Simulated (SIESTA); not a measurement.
Several settings converged on GaSe (R3m, 4 atoms in the cell)

```
GaSe
1.0
    1.89653     1.09496     8.74822
   -1.89653     1.09496     8.74822
    0.00000    -2.18992     8.74822
Ga Se
2 2
Cartesian
  0.00000   0.00000  25.06616
  0.00000   0.00000   1.21941
  0.00000   0.00000   6.35995
  0.00000   0.00000  11.12845
```

Base method: GGA PBEsol, numerical atomic orbitals DZP, PseudoDojo PBEsol standard norm-conserving potentials (rewritten from UPF to PSML) in SIESTA 5.4.2.

Base settings: XC.functional = GGA; XC.authors = PBEsol; potentials = PseudoDojo PBEsol standard; PAO.BasisSize = DZP; PAO.EnergyShift = 0.01 Ry; MeshCutoff = 400 Ry; kgrid.MonkhorstPack = 3 3 3; OccupationFunction = FD; ElectronicTemperature = 10 K; MaxSCFIterations = 150.

**The width of Fermi-Dirac smearing**

The mesh stays at the base's, so the ladder's end is converged at best in this setting alone.

Only quantities that move along the ladder and can be compared are tabulated; the gap is left out on so coarse a mesh.

```tsv
ElectronicTemperature	free energy less the last step's (meV/atom)	pressure (GPa)	largest difference of a force vector from the last step's (eV/Å)
11604.5 K	-408.76	4.34	0.670
5802.26 K	-39.28	1.48	0.096
2320.9 K	-0.32	0.98	0.004
1160.45 K	0.00	0.97	0.000
232.09 K	0.00	0.97	0.000
```

Widest ElectronicTemperature that holds the free energy within 0.5 meV/atom of the last step, with all finer ones: 2320.9 K; the step before is off by 39 meV/atom.

Widest ElectronicTemperature that holds the pressure within 0.2 GPa of the last step, with all finer ones: 2320.9 K; the step before is off by 0.52 GPa.

Widest ElectronicTemperature that holds the forces within 0.005 eV/Å of the last step, with all finer ones: 2320.9 K; the step before is off by 0.096 eV/Å.

**The k-point mesh**

The second cell is the first with its lattice scaled by 0.98.

Only quantities that move along the ladder and can be compared are tabulated.

```csv
kgrid.MonkhorstPack,free energy less the last step's (meV/atom),energy of the compressed cell less the first (meV/atom),pressure (GPa),largest difference of a force vector from the last step's (eV/Å),gap on the mesh (eV)
2 2 2,475.14,57.07,3.87,0.142,1.319
3 3 3,114.82,27.44,0.97,0.065,1.751
5 5 5,8.94,15.53,-0.15,0.007,1.525
7 7 7,0.97,14.41,-0.26,0.001,1.450
9 9 9,0.00,14.26,-0.27,0.000,1.408
```

Coarsest kgrid.MonkhorstPack that holds the pressure within 0.5 GPa of the last step, with all finer ones: 5 5 5; the step before is off by 1.2 GPa.

Coarsest kgrid.MonkhorstPack that holds the energy of the compressed cell less the first within 0.5 meV/atom of the last step, with all finer ones: 7 7 7; the step before is off by 1.3 meV/atom.

Coarsest kgrid.MonkhorstPack that holds the forces within 0.02 eV/Å of the last step, with all finer ones: 5 5 5; the step before is off by 0.065 eV/Å.

On the base run: the starting cell comes from a database of computed structures (which also holds hypothetical and non-ambient phases and stackings), without a prior relaxation at this level. Its lattice was rescaled by up to half a per cent. One atom was moved a little off its site on purpose. Values carry the incompleteness of an atom-centred basis. The gap on the mesh is not converged, even at 9 9 9: it still falls there, and odd meshes centred on Γ miss the zone-boundary points that the 2 2 2 mesh holds.
